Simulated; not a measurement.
Structures of equal composition on the (112) surface of germanium: 1 pair of surface atoms bonded, no caps; unpaired: 0 pairs of surface atoms bonded, no caps. The slabs share one bottom face, and each structure is named by its start. These are constructed structures in small cells; real faces may alloy, dewet or reconstruct in larger ones, and not all known structures of the face are among them. Slabs of about 14 Å with all that they carry, Fermi-Dirac smearing of 0.025 eV. Bottom of the slabs: built like the top, H on every dangling bond, free. Relaxed from the named starts with such symmetry as they have, on meshes of like density; energies extrapolated to zero smearing; no spin-orbit coupling, no U. Spin-polarised runs, if any, are marked in brackets, and their order is one that fits the cell; the others ran without spin. Where a second, spin-polarised start was run, the lower counts.

All values below come from PBE (plane waves to 420 eV, PAW).

Problem. Put the candidates in order of energy per 1x1 cell, lowest first, for PBE.

Solution. 1 pair of surface atoms bonded, no caps (0.000 eV [spin start, no net moment]), unpaired: 0 pairs of surface atoms bonded, no caps (0.073 eV (1 Ge–Ge bonds formed; like top atoms buckled by 0.7 Å), a narrow gap of 0.10 eV by band count)
